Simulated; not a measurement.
The starting structures come from a database of crystals and need not be the phases stable at ambient conditions.

By PBEsol, the system below comes out a metal.

Number of open channels of spin up (imposed ferromagnetic order) at the Fermi level over the two-dimensional zone of Co (Fm-3m, fcc (Cu type), 1 atom a cell, 10.8 Å³ an atom, -9 GPa at this level), current along the normal of (111), in fractions of the in-plane reciprocal vectors; no spin-orbit coupling.

Computed with PBEsol (plane waves, PAW).

```
|9999900000000000099999000000000000000000|
|0999999999999999999999900000000000000000|
|0099999999999999999999990000000000000000|
|0099999999999999999999999000000000000000|
|0009999999999999999999999900000000000000|
|0009999999999999999999999999000000000000|
|0009999999999999999999999999990000000000|
|0009999999999999999999999999990000000000|
|0009999999999999999999999999999900000000|
|0099999999999999999999999999999999900000|
|9999999999999999999999999999999999999990|
|9999999999999999999000999999999999999999|
|9999999999999999999900999999999999999999|
|0000999999999999999999999999999999999999|
|0000000099999999999999999999999999999900|
|0000000000999999999999999999999999999900|
|0000000000099999999999999999999999999900|
|0000000000009999999999999999999999999900|
|0000000000000099999999999999999999999900|
|0000000000000000999999999999999999999900|
|0000000000000000099999999999999999999990|
|0000000000000000099999999999999999999999|
|9000000000000000009999999000000000999999|
|9990000000000000009999900000000000000099|
```
Scale: ten equal steps from 0 (start of '0') to 1 (end of '9'), in the order '0123456789'; x runs from -0.500 to 0.476, y from -0.500 (bottom) to 0.476 (top).

**Question.** The cell's area is 5.34 Å². Estimate the mean number of channels and the conductance per area of one spin.

**Answer.** Mean 0.65 channels, 35 % of the zone closed; G/A = 3.874 × 10⁻⁵ S × 0.65 / 5.34 Å² = 0.47 × 10¹⁵ S/m².
